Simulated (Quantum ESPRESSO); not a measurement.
Worked example: self-consistent single point of a defect of Ag (1 atoms in the cell) in Quantum ESPRESSO.

Level of theory: LDA (PZ), GBRV 1.5 ultrasoft (LDA) pseudopotentials (plane waves; Quantum ESPRESSO).

The change in words: 2 x 1 x 1 supercell, one Ag atom taken out, nothing relaxed; K_POINTS: automatic 14 14 14 0 0 0 → automatic 7 14 14 0 0 0. The host is a hypothetical bcc phase of silver, which is fcc in nature. Reference geometry:
```xyz
1
Lattice="1.6639 1.6639 1.6639 -1.6639 1.6639 1.6639 -1.6639 -1.6639 1.6639" Properties=species:S:1:pos:R:3 pbc="T T T"
Ag     0.0000     0.0000     0.0000
```

Reference input (self-consistent single point, DFT, LDA (PZ), plane waves, GBRV 1.5 ultrasoft (LDA) pseudopotentials): ecutwfc = 40 Ry; ecutrho = 320 Ry; occupations = smearing; smearing = fd; degauss = 0.0073499 Ry; potentials = {Ag: ag_lda_v1.4.uspp.F.UPF}; K_POINTS = automatic 14 14 14 0 0 0; conv_thr = 1e-10 Ry. This run's input differs from it in these lines:

```diff
@@ -9,4 +9,3 @@
 &SYSTEM
-    ibrav = 3
-    celldm(1) = 6.2887553195
+    ibrav = 0
     nat = 1
@@ -24,6 +23,10 @@
 Ag   107.8682  ag_lda_v1.4.uspp.F.UPF
+CELL_PARAMETERS {angstrom}
+  -3.3278660000     3.3278660000     3.3278660000
+   1.6639330000    -1.6639330000     1.6639330000
+   1.6639330000     1.6639330000    -1.6639330000
 ATOMIC_POSITIONS {crystal}
-Ag    0.0000000000    0.0000000000    0.0000000000
+Ag    0.5000000000    0.0000000000    0.0000000000
 K_POINTS {automatic}
-14 14 14  0 0 0
+7 14 14  0 0 0
```

The program printed (abridged):

```
     Self-consistent Calculation

     iteration #  1     ecut=    40.00 Ry     beta= 0.70

     total energy              =    -294.40369327 Ry
     estimated scf accuracy    <       2.02391166 Ry

     iteration #  2     ecut=    40.00 Ry     beta= 0.70

     total energy              =    -295.34834696 Ry
     estimated scf accuracy    <       2.45630351 Ry

     iteration #  3     ecut=    40.00 Ry     beta= 0.70

     total energy              =    -295.62425040 Ry
     estimated scf accuracy    <       0.11697749 Ry

   [... 5 blocks of this kind left out ...]

     iteration #  9     ecut=    40.00 Ry     beta= 0.70

     total energy              =    -295.62461736 Ry
     estimated scf accuracy    <          1.2E-09 Ry

     iteration # 10     ecut=    40.00 Ry     beta= 0.70
     End of self-consistent calculation

     Number of k-points >= 100: set verbosity='high' to print the bands.

     the Fermi energy is     4.9405 ev

!    total energy              =    -295.62461736 Ry
     estimated scf accuracy    <          1.9E-11 Ry
     smearing contrib. (-TS)   =      -0.00049688 Ry
     internal energy E=F+TS    =    -295.62412048 Ry

     convergence has been achieved in  10 iterations

     Forces acting on atoms (cartesian axes, Ry/au):

     atom    1 type  1   force =     0.00000000    0.00000000    0.00000000

     Total force =     0.000000     Total SCF correction =     0.000000

          total   stress  (Ry/bohr**3)                   (kbar)     P=      -83.44
  -0.00083961   0.00000000  -0.00000000         -123.51        0.00       -0.00
   0.00000000  -0.00043097   0.00029896            0.00      -63.40       43.98
   0.00000000   0.00029896  -0.00043097            0.00       43.98      -63.40

   JOB DONE.
```

The run converged in 10 iterations. Against the reference run the free energy rises by 988 meV/atom. Every second atom of the crystal is missing in this small cell, so this is not the formation energy of an isolated vacancy.

The starting cell comes from a database of computed structures (which also holds hypothetical and non-ambient phases and stackings), without a prior relaxation at this level. Its lattice was rescaled by up to half a per cent.

Cost on one core of a shared machine: roughly 30 s.
